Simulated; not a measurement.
Results of BLYP (PAW) for tetragonal perovskite PbTiO3.

Run with plane-wave cutoff 520 eV, 10×10×8 k mesh (along the axes of the cell as run), Fermi–Dirac smearing 0.01 eV, no spin polarisation, scalar-relativistic PAW data made under PBE.

Cell (measured lattice):

Space group P4mm (No. 99); a = 3.9040 Å, b = 3.9040 Å, c = 4.1520 Å, α = 90.00°, β = 90.00°, γ = 90.00°

| atom | site | symmetry | x | y | z |
|---|---|---|---|---|---|
| Ti | 1b | 4mm | 0.5000 | 0.5000 | 0.5365 |
| Pb | 1a | 4mm | 0.0000 | 0.0000 | 0.9955 |
| O | 1b | 4mm | 0.5000 | 0.5000 | 0.1106 |
| O | 2c | 2mm. | 0.0000 | 0.5000 | 0.6157 |

Q: What does this level give for the band gap, smallest direct gap on the k points sampled and Γ–Γ gap?

A: 
- band gap: 1.80 eV
- smallest direct gap on the k points sampled: 2.21 eV
- Γ–Γ gap: 3.15 eV

Note: cell and atoms aren't relaxed at this level (largest force component 0.26 eV/Å, pressure 10.1 GPa).

Spin–orbit coupling is not included; with these elements it can move the gap by several tenths of an eV or more.

The computed numbers hold no vibrational or temperature effects.

It cost roughly 50 core-seconds of CPU time.
